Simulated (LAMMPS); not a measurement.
Melts of Cu (fcc) with 75 % of Cu sites Ni cooled to 300 K at several rates.

All values are model results, not measurements: classical MD, pair style eam, the elements' _smf7.eam files (smf7); code LAMMPS.

```
cooling rate (K/s)         state                  density  coordination number of Cu by Ni       rough cost
------------------  ------------  -----------------------  -------------------------------  ---------------
1e+12               crystallised  8.65 g/cm³ (one sample)          8.2 (counted to 3.06 Å)  50 core-minutes
1e+13               crystallised  8.57 g/cm³ (one sample)          8.5 (counted to 3.06 Å)   4 core-minutes
1e+14                      glass  8.40 g/cm³ (one sample)          9.2 (counted to 3.34 Å)   3 core-minutes
```

Costs are rough and include melting and analysis.

Caution (rows 1e+12; 1e+13): the cell keeps the atom count and shape of the starting crystal, which eases freezing.

Caution (row 1e+13): the sample was still crystallising and shrinking at 300 K while its density was averaged, so the value is too low for the finished crystal.
